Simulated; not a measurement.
A run: LiF with a change (biaxial strain −1.00 %, plane normal [001], relaxed out of plane); PBE (PAW; 420 eV plane waves; no SOC).

Input:

Input:
```yaml
crystal:
  lattice:
    - [2.8477538306, 0, 0]
    - [0, 2.8477538306, 0]
    - [1.4238769153, -1.4238769153, 2.0441761363]
  atoms:
    - { symbol: Li, position: [0, 0, 0] }
    - { symbol: F, position: [0.5, 0.5, 0] }
basis: { ecutwfc: 420, ecutrho_ratio: 4, xc_grid: 2, fft_grid_basis: typed }
kpoints: { mp_grid: { grid: [14, 14, 14] } }
hamiltonian:
  xc: pbe
  dispersion: none
  pseudopotentials: { kind: paw }
scf: { occupations: { method: fermi_dirac, width: 0.05 } }
relax: { f_tol: 0.005, max_steps: 50, cell: { stress_tol: 0.01, fix: [a, b, gamma] } }
output: { forces: true, stress: true }
checkpoint: { write: state.ck, write_every: 1000 }
```

Output (explanatory and most iteration lines left out):

```
Relaxation: its limit of steps is 50 (relax.max_steps)
Pseudopotential: Li, paw, valence charge 3
Pseudopotential: F, paw, valence charge 7
Crystal: 2 atoms, lattice volume = 16.578 Å³
Basis set: ecut = 420 eV, 331 PW (Γ), exchange–correlation on 40×40×40 points (8 copies of the dense FFT grid, shifted against one another)
Bands: 9, of which v1, the nominal top of the filled ones, is band 5 counted from 1 (4 counted from 0)
Symmetry: 16 space group operations
Space group: I4/mmm (ITA 139), of the structure as read, at distance tolerance 2.5e-5 Å
k-points: 244 of 2744
Functional: x = pbe(κ = 0.804, μ = 0.2195149727645171), c = pbe(β = 0.06672455060314922)
SCF iter   1: F=—  HF=-1016.169406 eV  |F-HF|=—  |Δ(HF+E_count)|=         —  Δρ=7.14e-4  dr2=3.42e-5  ethr=1.77e-3  ⟨swp⟩=5.3  Hψ=13554  notcnv=0
SCF iter   2: F=—  HF=-1016.169410 eV  |F-HF|=—  |Δ(HF+E_count)|=   4.16e-6  Δρ=1.00e-3  dr2=1.01e-4  ethr=3.42e-7  ⟨swp⟩=2.1  Hψ=5073  notcnv=0
SCF 1 converged in 7 iterations: F = -1016.169417 eV  dr2 = 1.17e-8
relax step   1: F+E_penalty+E_count = -1016.16941730 eV  Δ(F+E_penalty+E_count) = +0.000e0 eV  max|allowed force component| = 1.627e-30 eV/Å  Δτ_max = 0.0000 Å  P = +1.078 GPa  Ω = 16.578 Å³  fix = [a, b, gamma]  reactions: a +1.414, b +1.414 GPa  (7 SCF iters, dr2 threshold 1.00e-7 eV, accepted)
[... steps on the carried basis left out ...]
relax step   7: F+E_penalty+E_count = -1016.16951579 eV  Δ(F+E_penalty+E_count) = +6.061e-6 eV  max|allowed force component| = 1.565e-30 eV/Å  Δτ_max = 0.0000 Å  P = +0.820 GPa  Ω = 16.642 Å³  energy of the carried Pulay correction = -6.108e-6 eV  fix = [a, b, gamma]  reactions: a +1.229, b +1.229 GPa  (5 SCF iters, dr2 threshold 2.51e-10 eV, accepted)
Crystal: 2 atoms, lattice volume = 16.642 Å³
SCF iter   1: F=—  HF=-1016.169445 eV  |F-HF|=—  |Δ(HF+E_count)|=         —  Δρ=1.44e-5  dr2=2.21e-8  ethr=8.57e-7  ⟨swp⟩=2.3  Hψ=18614  notcnv=0
SCF iter   2: F=—  HF=-1016.169518 eV  |F-HF|=—  |Δ(HF+E_count)|=   7.32e-5  Δρ=1.87e-5  dr2=3.46e-8  ethr=2.21e-10  ⟨swp⟩=2.0  Hψ=3416  notcnv=0
SCF 8 converged in 9 iterations: F = -1016.169518 eV  dr2 = 1.18e-13
SCF converged after 9 iterations
Free energy (F): -1016.169518 eV
Internal energy: -1016.169518 eV  (E = F + TS)
E sigma→0 (E₀):  -1016.169518 eV
Fermi energy:    5.425531 eV
--- Forces (eV/Å), atoms counted from 1 ---
  atom   1  Li    -0.00000000    -0.00000000     0.00000000
  atom   2  F      0.00000000    -0.00000000     0.00000000
--- Stress (GPa, compression-positive) ---
        1.228933       0.000000       0.000000
        0.000000       1.228933       0.000000
        0.000000       0.000000       0.000897
  P = ⅓ Tr σ = 0.8196 GPa (8.196 kbar)
--- Relaxed structure (5 steps of the walk, 5 accepted, 3 SCFs on fresh bases) ---
  cell:  # Å, volume = 16.6421 Å³
    - [2.8477538306, 0.0, 0.0]
    - [0.0, 2.8477538306, 0.0]
    - [1.4238769153, -1.4238769153, 2.0521193211703745]
  atoms:
    - { symbol: Li, position: [-1.1283045443021362e-45, 1.9221542492370293e-48, 0.0] }
    - { symbol: F, position: [0.5, 0.5, 0.0] }
```

No phonon test of stability was made. The cell was made from LiF in the rock salt structure (space group Fm-3m, No. 225) by this change: biaxial strain −1.00 %, plane normal [001], relaxed out of plane.
